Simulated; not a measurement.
Starting structure for Cl on the 1x1 (0001) surface of hcp Ru, one in a 2x2 cell, started at the site 'bridge Ru-Ru (span 2.7 Å)'.

```yaml
crystal:
  lattice:
    - [5.44280, 0.00000, 0.00000]
    - [-2.72140, 4.71360, 0.00000]
    - [0.00000, 0.00000, 25.50000]
  atoms:
    - { symbol: Ru, position: [0.33333, 0.16667, 0.37633] }
    - { symbol: Ru, position: [0.33333, 0.66667, 0.37633] }
    - { symbol: Ru, position: [0.83333, 0.16667, 0.37633] }
    - { symbol: Ru, position: [0.83333, 0.66667, 0.37633] }
    - { symbol: Ru, position: [0.16667, 0.33333, 0.45766] }
    - { symbol: Ru, position: [0.16667, 0.83333, 0.45766] }
    - { symbol: Ru, position: [0.66667, 0.33333, 0.45766] }
    - { symbol: Ru, position: [0.66667, 0.83333, 0.45766] }
    - { symbol: Ru, position: [0.33333, 0.16667, 0.54234] }
    - { symbol: Ru, position: [0.33333, 0.66667, 0.54234] }
    - { symbol: Ru, position: [0.83333, 0.16667, 0.54234] }
    - { symbol: Ru, position: [0.83333, 0.66667, 0.54234] }
    - { symbol: Ru, position: [0.16667, 0.33333, 0.62367] }
    - { symbol: Ru, position: [0.16667, 0.83333, 0.62367] }
    - { symbol: Ru, position: [0.66667, 0.33333, 0.62367] }
    - { symbol: Ru, position: [0.66667, 0.83333, 0.62367] }
    - { symbol: Cl, position: [0.16667, 0.08333, 0.70837] }
```

These are PBE (plane waves to 420 eV, PAW) values and carry that method's errors.

Model: 17-atom slab, 6.3 Å thick at the start under the adsorbate (thin: gaps and levels are the slab's own), 6x6x1 mesh, Fermi-Dirac 0.1 eV, dipole correction, 8 atoms held, the rest relaxed; start symmetry kept, larger cells not searched; no spin, no spin-orbit, no U, no dispersion correction. Held atoms (counted from 1): 1, 2, 3, 4, 5, 6, 7, 8.

**Question.** Which atoms move most when this structure relaxes, how far, and what energy is gained?

**Answer.** the energy falls by 0.23 eV. At the end it is bonded to 3 Ru. In PBE it is, or lies within 0.03 eV of, the lowest of the starts that converged. Moves over a fifth of the largest (Å, atoms counted from 1):

```tsv
atom	Δx	Δy	Δz
Cl17	-0.68	-0.39	-0.21
```

Path of the relaxation:

| step | E − E_final (eV) | largest force component (eV/Å) |
|---|---|---|
| 1 | 0.233 | 0.856 |
| 2 | 0.159 | 0.201 |
| 3 | 0.150 | 0.092 |
| 4 | 0.119 | 0.202 |
| 5 | 0.066 | 0.241 |
| 6 | 0.016 | 0.171 |
| 7 | 0.001 | 0.047 |
| 8 | 0.000 | 0.012 |
